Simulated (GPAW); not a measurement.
Input and output of a self-consistent single point for CsCdN₃O₆ (R3, 11 atoms in the cell) (GPAW).

Level of theory: vdW-DF-cx, GPAW PAW datasets PBE (gpaw-data 1.0.1) (plane waves; GPAW 25.7.0).

```xyz
11
Lattice="3.9599 2.2863 3.2070 -3.9599 2.2863 3.2070 0.0000 -4.5725 3.2070" Properties=species:S:1:pos:R:3 pbc="T T T"
Cs     0.0000     0.0000     4.2840
Cd     0.0000     0.0000     9.4312
N      0.1010     1.9127     7.7510
N     -1.7070    -0.8689     7.7510
N      1.6059    -1.0438     7.7510
O      2.0300    -0.3708     6.7841
O     -0.6939     1.9434     6.7841
O     -1.3361    -1.5727     6.7841
O      0.9983    -3.0535     4.7197
O      2.1453     2.3913     4.7197
O     -3.1435     0.6622     4.7197
```

Reference input (self-consistent single point, DFT LDA (Perdew-Wang 92), plane waves, GPAW PAW datasets LDA (gpaw-data 1.0.1)): mode = pw; ecut = 950 eV; xc = LDA; kpts = 3 3 3; mesh shift (steps) = 0 0 0; occupations.name = fermi-dirac; occupations.width = 0 eV; nbands = -6; convergence.forces = 0.001 eV/Å; convergence.bands = -4; symmetry.symmorphic = false; symmetry.tolerance = 0.0005. This run's input differs from it in these lines:

```diff
@@ -22,3 +22,3 @@
 calc = GPAW(mode={'name': 'pw', 'ecut': 950},
-            xc='LDA',
+            xc={'name': 'vdW-DF-cx', 'backend': 'libvdwxc'},
             kpts=(3, 3, 3),
```

Its files differ too (potentials: GPAW PAW datasets PBE (gpaw-data 1.0.1)).

The program printed (abridged):

```
     iter     time        total  log10-change:
                         energy   eigst   dens  force
iter:   1 --:--:--    62.734620   +0.39
iter:   2 --:--:--    63.709682   -0.90  -1.01
iter:   3 --:--:--    66.341699   -0.62  -1.06
iter:   4 --:--:--    66.394403   -1.24  -1.33
iter:   5 --:--:--    66.514128   -1.34  -1.44
iter:   6 --:--:--    66.556741   -1.82  -1.79
iter:   7 --:--:--    66.595663   -2.11  -1.91
iter:   8 --:--:--    66.626195   -2.34  -2.06
iter:   9 --:--:--    66.630380c  -3.59  -2.56
iter:  10 --:--:--    66.630366c  -3.79  -2.64
iter:  11 --:--:--    66.630333c  -4.74  -2.81
   [... lines left out ...]
iter:  19 --:--:--    66.630921c  -6.62  -3.82
iter:  20 --:--:--    66.630918c  -6.53  -3.88
iter:  21 --:--:--    66.630919c  -6.79  -4.02c
iter:  22 --:--:--    66.630919c  -7.45c -4.19c
iter:  23 --:--:--    66.630919c  -6.90  -4.29c
iter:  24 --:--:--    66.630919c  -7.88c -4.58c -2.41
iter:  25 --:--:--    66.630919c  -8.58c -4.63c -2.79
iter:  26 --:--:--    66.630919c  -8.01c -4.66c -2.49
iter:  27 --:--:--    66.630919c  -8.31c -4.75c -2.98
iter:  28 --:--:--    66.630919c  -8.96c -4.83c -2.68
iter:  29 --:--:--    66.630919c  -8.82c -4.98c -2.79
iter:  30 --:--:--    66.630919c  -9.25c -5.46c -3.18c
Converged after 30 iterations.

Dipole moment: (-0.000000, 0.000005, 44.307437) |e|*Ang

Energy contributions relative to reference atoms: (reference = -380663.473142)

Kinetic:        +78.424819
Potential:      -81.436217
External:        +0.000000
XC:             +68.177314
Entropy (-ST):   +0.000000
Local:           +1.465004
SIC:             +0.000000
--------------------------
Free energy:    +66.630919
Extrapolated:   +66.630919

Non-local vdW-DF-cx correlation energy: 12.388372
Semilocal GGA_X_LV_RPW86+LDA_C_PW energy: -903.317959
(Not including atomic contributions)
Showing only first 2 kpts
 Kpt  Band  Eigenvalues  Occupancy
  0    34      2.35764    2.00000
  0    35      2.35764    2.00000
  0    36      4.93579    0.00000
  0    37      4.93579    0.00000

  1    34      1.73322    2.00000
   [... lines left out ...]
Fermi level: 3.56788
Gap: 2.420 eV
Direct gap: 2.459 eV
   [... lines left out ...]
  5 O    -0.10608   -0.25436    0.31200
  6 O     0.27333    0.03531    0.31200
  7 O    -0.16724    0.21905    0.31200
  8 O     0.31404   -0.06329   -0.08834
  9 O    -0.10221    0.30361   -0.08834
 10 O    -0.21183   -0.24032   -0.08834

Stress tensor:
     0.016816     0.000000     0.000000
     0.000000     0.016816    -0.000000
     0.000000    -0.000000     0.016473
Stress (GPa, Voigt): [ 2.6942  2.6942  2.6393 -0.      0.      0.    ]
```

The run converged in 30 iterations. GPAW prints stress with tension positive. Against the reference run the largest force goes from 1.310 to 0.416 eV/Å and the gap on the mesh goes from 2.305 to 2.420 eV.

The positive total energy doesn't mean that the crystal is unbound: GPAW counts it from the reference atoms of the PBE datasets, not from atoms computed with vdW-DF-cx. It is no cohesive energy and can't be compared with the LDA run's total energy.

The starting cell comes from a database of computed structures (which also holds hypothetical and non-ambient phases and stackings), without a prior relaxation at this level.

Cost on one core of a shared machine: roughly 2 min.
